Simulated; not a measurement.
**A short convergence ladder for HfO2 (I4mm, 3 atoms in the cell)**

```
HfO2
1.0
    0.00000     2.53238     2.53238
    2.53238     0.00000     2.53238
    2.53238     2.53238     0.00000
Hf O
1 2
Cartesian
  0.00000   0.00000   0.05000
  1.26619   1.26619   1.26619
  3.79857   3.79857   3.79857
```

Base method: PBE (plane waves, PAW).

Base settings: basis.ecutwfc = 420 eV; kpoints.mp_grid.grid = 8 8 8; hamiltonian.xc = pbe; hamiltonian.pseudopotentials = {kind: paw} (the program's default PAW files); scf.occupations.method = fermi_dirac; scf.occupations.width = 0.02 eV.

**The width of Fermi-Dirac smearing**

The mesh stays at the base's, so the ladder's end is converged at best in this setting alone.

Only quantities that move along the ladder and can be compared are tabulated.

| scf.occupations.width | free energy less the last step's (meV/atom) | pressure (GPa) | largest difference of a force vector from the last step's (eV/Å) | gap on the mesh (eV) |
|---|---|---|---|---|
| 1 eV | -156.41 | 10.53 | 0.073 | 4.027 |
| 0.5 eV | -4.97 | 5.53 | 0.004 | 3.812 |
| 0.2 eV | 0.00 | 5.23 | 0.000 | 3.796 |
| 0.1 eV | 0.00 | 5.23 | 0.000 | 3.796 |

Widest scf.occupations.width that holds the free energy within 0.5 meV/atom of the last step, with all finer ones: 0.2 eV; the step before is off by 5.0 meV/atom.

Widest scf.occupations.width that holds the pressure within 0.1 GPa of the last step, with all finer ones: 0.2 eV; the step before is off by 0.30 GPa.

Widest scf.occupations.width that holds the gap on the mesh within 0.01 eV of the last step, with all finer ones: 0.2 eV; the step before is off by 0.016 eV.

On the base run: the starting cell has typed, rounded lattice constants, without a prior relaxation at this level. Its lattice was rescaled by up to half a per cent. One atom was moved a little off its site on purpose. Spin-orbit coupling is off. In the base run, with a pressure of about 5 GPa the cell is away from its equilibrium volume at this level. The program's pressure includes its estimate of the finite-basis (Pulay) stress.

Keys are those of the program.
